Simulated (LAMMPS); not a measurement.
LAMMPS input (classical MD, pair style tersoff, file SiCGe.tersoff (SiCGe.tersoff-Si(D)-C)):

```
units metal
atom_style atomic
atom_modify map array
boundary p p p
read_data cell.data
replicate 5 5 5
pair_style tersoff
pair_coeff * * SiCGe.tersoff Si(D) C
mass 1 28.0850
mass 2 12.0110
neighbor 1.5 bin
neigh_modify every 1 delay 0 check yes one 6000 page 200000
timestep 0.0005
compute xu all property/atom xu yu zu
thermo_style custom step temp pe etotal enthalpy press vol lx ly lz
thermo_modify norm no flush no
thermo 1000
fix br all box/relax aniso 0 vmax 0.001
min_style cg
minimize 0 0.0001 3000 15000
unfix br
velocity all create 5220 1284239 dist gaussian mom yes
fix md0 all npt temp 2610 2610 0.1 aniso 0 0 1.0 drag 1.0
run 20000
unfix md0
fix md0 all npt temp 2610 2610 0.1 aniso 0 0 1.0
run 60000
unfix md0
change_box all x final 0 22.35613 y final 0 22.35123 z final 0 22.35373 remap units box
fix md0 all nvt temp 2610 2610 0.1
run 6000
unfix md0
fix md0 all nvt temp 2610 2610 1.0
run 60000
unfix md0
fix md0 all nve
run 16000
unfix md0
```

cell.data:

```
C4Si4

8 atoms
2 atom types

0 4.360000 xlo xhi
0 4.360000 ylo yhi
0 4.360000 zlo zhi

Masses

1 28.0850 # Si
2 12.0110 # C

Atoms # atomic

1 1 0.000000 0.000000 0.000000
2 2 1.090000 1.090000 3.270000
3 1 0.000000 2.180000 2.180000
4 2 1.090000 3.270000 1.090000
5 1 2.180000 0.000000 2.180000
6 2 3.270000 1.090000 1.090000
7 1 2.180000 2.180000 0.000000
8 2 3.270000 3.270000 3.270000
```

End of the log (thermodynamic rows thinned):

```
# run of 60000 steps: all nvt temp 2610 2610 1.0
   Step         temp           pe       etotal        press          vol           lx           ly           lz
  86211      2557.47     -5807.71     -5477.46     -6509.59      11169.9      22.3561      22.3512      22.3537
  88611      2657.68     -5809.82     -5466.63     -10129.6      11169.9      22.3561      22.3512      22.3537
  91011      2682.11     -5791.56     -5445.21      5415.66      11169.9      22.3561      22.3512      22.3537
  93411      2661.63     -5796.56     -5452.86      9614.61      11169.9      22.3561      22.3512      22.3537
  95811      2705.74     -5812.55     -5463.16     -1973.34      11169.9      22.3561      22.3512      22.3537
  98211      2629.09     -5808.56     -5469.06     -7842.78      11169.9      22.3561      22.3512      22.3537
 100611      2521.19     -5800.54     -5474.97      5261.97      11169.9      22.3561      22.3512      22.3537
 103011      2613.91     -5809.46     -5471.92      8308.93      11169.9      22.3561      22.3512      22.3537
 105411      2613.82     -5789.89     -5452.37      11056.1      11169.9      22.3561      22.3512      22.3537
 107811       2657.6     -5795.54     -5452.36      9551.51      11169.9      22.3561      22.3512      22.3537
 110211      2560.54     -5808.71     -5478.07      1998.83      11169.9      22.3561      22.3512      22.3537
 112611      2540.02     -5804.99        -5477       3380.1      11169.9      22.3561      22.3512      22.3537
 115011      2616.93     -5802.74     -5464.82      -2680.8      11169.9      22.3561      22.3512      22.3537
 117411      2653.33     -5797.95     -5455.32      3705.81      11169.9      22.3561      22.3512      22.3537
 119811      2727.75     -5807.34      -5455.1      -7232.6      11169.9      22.3561      22.3512      22.3537
 122211      2570.28     -5806.83     -5474.93     -7548.91      11169.9      22.3561      22.3512      22.3537
 124611      2546.83     -5810.93     -5482.05     -5167.12      11169.9      22.3561      22.3512      22.3537
 127011       2557.5      -5795.2     -5464.95      1478.65      11169.9      22.3561      22.3512      22.3537
 129411      2642.07     -5793.98     -5452.81     -986.525      11169.9      22.3561      22.3512      22.3537
 131811      2620.19     -5798.42     -5460.07      3193.98      11169.9      22.3561      22.3512      22.3537
 134211      2609.17     -5804.41     -5467.48       2930.5      11169.9      22.3561      22.3512      22.3537
 136611      2542.35     -5798.77     -5470.48     -5723.01      11169.9      22.3561      22.3512      22.3537
 139011      2706.16     -5818.95      -5469.5     -8284.42      11169.9      22.3561      22.3512      22.3537
 141411      2622.14     -5796.48     -5457.88     -7283.01      11169.9      22.3561      22.3512      22.3537
 143811       2607.9     -5792.09     -5455.33      4646.41      11169.9      22.3561      22.3512      22.3537
# run of 16000 steps: all nve
   Step         temp           pe       etotal        press          vol           lx           ly           lz
 146019       2606.7     -5807.71      -5471.1      1844.56      11169.9      22.3561      22.3512      22.3537
 146659      2534.82     -5798.43     -5471.11      3735.09      11169.9      22.3561      22.3512      22.3537
 147299      2606.18     -5807.61     -5471.07     -3800.36      11169.9      22.3561      22.3512      22.3537
 147939      2591.01      -5805.5     -5470.92     -2050.74      11169.9      22.3561      22.3512      22.3537
 148579      2536.94     -5798.46     -5470.86      2092.98      11169.9      22.3561      22.3512      22.3537
 149219      2551.48     -5800.38      -5470.9      -7113.7      11169.9      22.3561      22.3512      22.3537
 149859      2596.32     -5806.21     -5470.95     -2531.96      11169.9      22.3561      22.3512      22.3537
 150499      2602.75     -5806.96     -5470.86     -365.648      11169.9      22.3561      22.3512      22.3537
 151139      2516.04     -5795.65     -5470.75     -1682.17      11169.9      22.3561      22.3512      22.3537
 151779      2607.83     -5807.49     -5470.74     -4667.28      11169.9      22.3561      22.3512      22.3537
 152419      2605.44     -5807.13     -5470.68     -4329.97      11169.9      22.3561      22.3512      22.3537
 153059      2615.78     -5808.44     -5470.66      4570.15      11169.9      22.3561      22.3512      22.3537
 153699      2553.51     -5800.48     -5470.75     -2238.11      11169.9      22.3561      22.3512      22.3537
 154339      2606.44     -5807.38     -5470.81     -5246.47      11169.9      22.3561      22.3512      22.3537
 154979      2548.61      -5799.9      -5470.8      169.127      11169.9      22.3561      22.3512      22.3537
 155619       2601.2     -5806.59     -5470.69     -1265.09      11169.9      22.3561      22.3512      22.3537
 156259      2629.15     -5810.17     -5470.66      4299.46      11169.9      22.3561      22.3512      22.3537
 156899      2575.89     -5803.15     -5470.53     -4885.83      11169.9      22.3561      22.3512      22.3537
 157539       2480.9     -5790.97     -5470.61     -2208.74      11169.9      22.3561      22.3512      22.3537
 158179      2620.33        -5809     -5470.64     -5907.12      11169.9      22.3561      22.3512      22.3537
 158819      2493.94     -5792.57     -5470.52      12361.3      11169.9      22.3561      22.3512      22.3537
 159459      2625.18     -5809.55     -5470.56     -4122.04      11169.9      22.3561      22.3512      22.3537
 160099       2659.6     -5814.04      -5470.6     -6785.77      11169.9      22.3561      22.3512      22.3537
 160739      2537.65     -5798.13     -5470.44     -6576.33      11169.9      22.3561      22.3512      22.3537
 161379      2593.65      -5805.3     -5470.38      3379.57      11169.9      22.3561      22.3512      22.3537
```

```
Item                                                          Value
------------------------------  -----------------------------------
state found                     crystal; no diffusion seen in 30 ps
density                                       2.9806 ± 0.0004 g/cm³
volume per atom                                   11.169 ± 0.002 Å³
enthalpy per atom                                 -5.468 ± 0.001 eV
first peak of g(r), C-Si                         1.91 Å, height 7.0
coordination number of C by Si             4.00 (counted to 2.90 Å)
```
